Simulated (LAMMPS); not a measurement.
System: a free wire of Si (diamond structure), 30 Å across, axis along [110] of the conventional cell, 1048 atoms, heated at 2.5e+12 K/s.

Level of theory: classical MD, pair style meam/spline, file Si_1.meam.spline; code LAMMPS.

| T (K) | share of atoms, solid-like share | share of atoms, share moved over 2 Å |
|---|---|---|
| 506.1 | 0.839 | 0.001 |
| 556.7 | 0.831 | 0.000 |
| 607.3 | 0.823 | 0.002 |
| 657.9 | 0.813 | 0.000 |
| 708.5 | 0.798 | 0.000 |
| 759.1 | 0.798 | 0.001 |
| 809.8 | 0.793 | 0.000 |
| 860.4 | 0.775 | 0.002 |
| 911.0 | 0.755 | 0.002 |
| 961.6 | 0.764 | 0.001 |
| 1012 | 0.729 | 0.004 |
| 1063 | 0.705 | 0.002 |
| 1113 | 0.693 | 0.005 |
| 1164 | 0.629 | 0.007 |
| 1215 | 0.653 | 0.010 |
| 1265 | 0.608 | 0.013 |
| 1316 | 0.614 | 0.019 |
| 1366 | 0.571 | 0.030 |
| 1417 | 0.514 | 0.069 |
| 1468 | 0.185 | 0.802 |
| 1518 | 0.006 | 0.969 |
| 1569 | 0.004 | 0.970 |
| 1620 | 0.006 | 0.972 |

The data show:
- melting temperature on heating: about 1440 K (steps of 51 K)
- first temperature step at which 5 % of the atoms have moved over 2 Å: 1417 K
